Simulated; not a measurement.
CdS (P6_3mc), PBEsol with spin-orbit coupling, rigid bands run with an electronic-structure code. Band gap 1.08 eV, N_c = 1.17e18 cm⁻³ and N_v = 4.54e19 cm⁻³ at 300 K, conductivity masses along x (a = (4.12, 0.00, 0.00) Å; b = (-2.06, 3.57, 0.00) Å; c = (0.00, 0.00, 6.71) Å) of 0.136 mₑ (electrons) and 1.17 mₑ (holes). Take k_BT = 0.02585 eV.

Task: What thermal injection velocity √(2k_BT/πm) limits a ballistic channel along the direction named?

Result: 1.46e7 cm/s for electrons and 4.97e6 cm/s for holes, a ratio of √(m_h/m_e) = 2.93, for dilute carriers.

Task: A film of it is 3 nm thick, with its normal along the direction named. Estimate the confinement energies in an infinite well.

Result: ħ²π²/(2m t²) = 0.376 eV·nm²/(m/mₑ × t²) gives 307 meV for electrons and 35.7 meV for holes, so the gap would widen to about 1.42 eV. Finite barriers and nonparabolic bands lower this, and with several valleys or bands the heaviest mass along the normal sets the lowest level, not this average.

Task: Find the intrinsic carrier density and the intrinsic Fermi level.

Result: n_i = √(N_c N_v) exp(−E_g/2k_BT) = 7.29e18 × exp(−20.89) = 6.2e9 cm⁻³. The level lies (k_BT/2) ln(N_v/N_c) = 47 meV from mid-gap (positive towards the conduction band). Each 0.1 eV added to the gap lowers n_i by a factor of 6.9.

Rigid bands with the computed gap; masses take one relaxation time for all states. PBEsol strongly underestimates the gap of CdS, so the real intrinsic density is many orders of magnitude lower than this one.
